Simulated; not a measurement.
## A computed series for RuO2: point defects

Take a 12-atom supercell of RuO2 in the rutile structure (space group P4_2/mnm, No. 136; a = 4.480 Å, c = 3.107 Å) at its relaxed geometry as the base.

One neutral defect a cell, atoms relaxed at fixed cell.

The values are results of r2SCAN, PAW, 500 eV (no SOC), not measurements.

```tsv
case	pressure	largest displacement of a host atom from its site in the perfect cell
perfect supercell	0.0 GPa	–
Ru on a O site (antisite)	22.8 GPa	0.40 Å
Fe on a Ru site, symmetric start	-0.3 GPa	0.02 Å
Li interstitial (started 1.70 Å from the nearest host atom)	11.3 GPa	0.08 Å
Ga on a Ru site	-2.6 GPa	0.02 Å
```

The cell is small, so the values are those of an ordered compound at a high defect concentration; dilute-limit values will differ. Defects with a symmetric start kept the site's symmetry and may sit on a saddle; the others started slightly shaken. Seeded moments were not kept for the base. No Hubbard U is applied and the magnetic state is the run's own (FeRu3O8 magnetic); small cells can't hold the antiferromagnetic order that many such compounds have, so gaps and moments can be off. Spin-polarised in the final run: Fe on a Ru site; the other runs are not.
